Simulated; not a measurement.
Model: Si(100) 2x1 dimer surface, one row of 4 dimers, 5 layers, bottom layer H-capped and fixed, every top atom capped by H; cell 7.7 x 15.3 Å; two neighbouring H replaced by OH; about 5 Å thick over the host's atoms, 24 atoms held; the lower dihydride is canted and the layers over it are shifted sideways by a few tenths of an Å, alike in all states. Level of theory: PBE-D3(BJ) (plane waves to 420 eV, PAW). Sampling: 2x1x1 k points. The slab states were run without spin polarisation. Slab thickness, cell and mesh are as stated and are not converged limits. No zero-point or entropy terms are included. Each state was relaxed from one prepared geometry.

One H2O a cell is brought to the surface left by an earlier step (SiF4 exchanges a ligand with a surface O-H group and HF forms), after HF has left. Relaxed result near the molecule:

```
atom    x (Å)   y (Å)   z (Å)
------  -----  ------  ------
Si(34)  4.075   8.300   7.563
H(61)   4.621  12.138   9.002
O(62)   4.664   8.217   9.138
O(64)   8.859   8.270   9.225
H(65)   8.210   8.933   9.516
Si(a0)  5.199   9.035  10.403
F(a2)   5.545   8.013  11.562
F(a3)   6.526   9.830  10.002
F(a4)   4.127  10.081  10.923
O(b0)   6.270  10.530  12.991
H(b1)   6.223   9.724  13.527
H(b2)   5.434  10.988  13.174
```

Task: What is the adsorption energy against the free H2O and the slab before, and how much of it is dispersion?

Result: -0.13 eV (negative: bound); the D3 term gives -0.06 eV of it. Its closest contacts to the rest of the cell: H(b1)...F(a2) 2.69 Å, H(b2)...F(a4) 2.76 Å, O(b0)...F(a2) 2.98 Å.
